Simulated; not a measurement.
Start of a relaxation of zinc blende AlAs, (001) cell, strained to InAs -2.0% (held in plane at the lattice of InAs strained by -2 %):

```yaml
crystal:
  lattice:
    - [4.29019, 0.00000, 0.00000]
    - [0.00000, 4.29019, 0.00000]
    - [0.00000, 0.00000, 5.48482]
  atoms:
    - { symbol: Al, position: [0.00000, 0.00000, 0.00000] }
    - { symbol: As, position: [0.50000, 0.00000, 0.25000] }
    - { symbol: Al, position: [0.50000, 0.50000, 0.50000] }
    - { symbol: As, position: [0.00000, 0.50000, 0.75000] }
```

The numbers are results of PBE (plane waves to 420 eV, PAW), not measurements. Spin–orbit coupling is left out. Its k-point mesh 7×7×6, Fermi–Dirac width 0.01 eV.

Held fixed: cell quantities a, b, angles; free forces relaxed under 0.01 eV/Å.

Problem. What does it relax into, and how much energy is released?

Solution. The energy falls by 0.007 eV, and the end has space group I-4m2, which the start had and the run cannot lower.

```yaml
crystal:
  lattice:
    - [4.29019, 0.00000, 0.00000]
    - [0.00000, 4.29019, 0.00000]
    - [0.00000, 0.00000, 5.38600]
  atoms:
    - { symbol: Al, position: [0.00000, 0.00000, 0.00000] }
    - { symbol: As, position: [0.50000, 0.00000, 0.25000] }
    - { symbol: Al, position: [0.50000, 0.50000, 0.50000] }
    - { symbol: As, position: [0.00000, 0.50000, 0.75000] }
```
